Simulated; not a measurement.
The reference is AgI (space group P6_3mc, No. 186; a layered polymorph stacked along the Cartesian z axis, not the common wurtzite phase, which has the same space group).

```yaml
crystal:
  lattice:
    - [4.43521, 0.00000, 0.00000]
    - [-2.21761, 3.84101, 0.00000]
    - [0.00000, 0.00000, 14.61085]
  atoms:
    - { symbol: Ag, position: [0.00000, 0.00000, 0.32154] }
    - { symbol: Ag, position: [0.00000, 0.00000, 0.82154] }
    - { symbol: Ag, position: [0.66667, 0.33333, 0.42871] }
    - { symbol: Ag, position: [0.33333, 0.66667, 0.92871] }
    - { symbol: I, position: [0.00000, 0.00000, 0.01838] }
    - { symbol: I, position: [0.00000, 0.00000, 0.51838] }
    - { symbol: I, position: [0.66667, 0.33333, 0.23137] }
    - { symbol: I, position: [0.33333, 0.66667, 0.73137] }
```

All numbers come from an electronic-structure code, PBE-D3(BJ), PAW, cutoff 420 eV, no spin-orbit coupling.

Carriers are added at fixed cell with a uniform background; the Fermi–Dirac width is that of 300 K.

One change was made to it. Results:

```tsv
quantity	base	after
Fermi level relative to the doped band's edge (positive inside the band; to 0.05 eV)	–	+0.25 eV
largest internal atomic displacement	–	0.048 Å
```

Q: Name the change that was made.
(A) holes 5.0×10^21 cm⁻³
(B) electrons 7.0×10^21 cm⁻³
(C) electrons 5.0×10^21 cm⁻³

A: A, holes 5.0×10^21 cm⁻³. For comparison, the Fermi level from band edge in the other runs: electrons 7.0×10^21 cm⁻³ gives +1.50 eV; electrons 5.0×10^21 cm⁻³ gives +1.40 eV.

Charged cell with a jellium background: band edges are those of the host's band count, energies are not comparable with the neutral cell, and many-body gap narrowing is missing. No phonon test of stability was made.
